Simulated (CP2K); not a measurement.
Convergence tests of cutoff and k-mesh on CaO (Fm-3m, 2 atoms in the cell)

```xyz
2
Lattice="3.4114 0.0000 0.0000 1.7057 2.9543 0.0000 1.7057 0.9848 2.7854" Properties=species:S:1:pos:R:3 pbc="T T T"
Ca     0.0000     0.0000     0.0000
O      3.4114     1.9696     1.3927
```

Base method: CP2K with PBE, GPW, DZVP-MOLOPT-SR-GTH basis, GTH-PBE potentials (GTH_POTENTIALS).

Base settings: CUTOFF = 500 Ry; REL_CUTOFF = 50 Ry; SMEAR/METHOD = FERMI_DIRAC; ELECTRONIC_TEMPERATURE = 232.09 K; KPOINTS/SCHEME = MONKHORST-PACK 4 4 4; GAMMA_CENTERED = T; XC_FUNCTIONAL = PBE; Ca/BASIS_SET = DZVP-MOLOPT-SR-GTH; Ca/POTENTIAL = GTH-PBE-q10; O/BASIS_SET = DZVP-MOLOPT-SR-GTH.

Core times come from one kind of shared machine, to one figure; runs under 30 s give none.

**Zone-centre phonons against the cutoff**

In this ladder: EPS_SCF = 1e-08; SMEAR/METHOD = default; ELECTRONIC_TEMPERATURE = default; EXTRAPOLATION = USE_GUESS; DX = 0.01 bohr.

The mesh stays at the base's, so the ladder's end is converged at best in this setting alone.

Frequencies are those of the unrelaxed cell, without the LO-TO term of polar crystals.

Only quantities that move along the ladder and can be compared are tabulated.

| CUTOFF | highest zone-centre frequency (cm⁻¹) | core time / last (rough) |
|---|---|---|
| 250 Ry | 580.5 | 0.9 |
| 350 Ry | 502.9 | 0.8 |
| 500 Ry | 170.1 | 0.7 |
| 750 Ry | 289.2 | 1 |

Coarsest CUTOFF that holds the highest zone-centre frequency within 10 cm⁻¹: not settled: the last two steps still differ by 120 cm⁻¹, over half the tolerance, so the ladder does not show it.

**Zone-centre phonons against the mesh**

In this ladder: EPS_SCF = 1e-08; SMEAR/METHOD = default; ELECTRONIC_TEMPERATURE = default; EXTRAPOLATION = USE_GUESS; DX = 0.01 bohr. Moved along: GAMMA_CENTERED.

The cutoff stays at 500 Ry, where the frequency is still about 120 cm⁻¹ below that at 750 Ry. This ladder therefore shows the effect of the mesh at that cutoff only, and its last value is not a converged phonon frequency of CaO.

Frequencies are those of the unrelaxed cell, without the LO-TO term of polar crystals.

Only quantities that move along the ladder and can be compared are tabulated.

```tsv
KPOINTS/SCHEME	highest zone-centre frequency (cm⁻¹)
MONKHORST-PACK 3 3 3	135.2
MONKHORST-PACK 5 5 5	176.0
MONKHORST-PACK 6 6 6	177.3
MONKHORST-PACK 9 9 9	177.6
```

Coarsest KPOINTS/SCHEME that holds the highest zone-centre frequency within 5 cm⁻¹ of the last step, with all finer ones: MONKHORST-PACK 5 5 5; the step before is off by 42 cm⁻¹.

On the base run: the starting cell has typed, rounded lattice constants, without a prior relaxation at this level. Its lattice was rescaled by up to half a per cent. Values carry the incompleteness of an atom-centred basis.
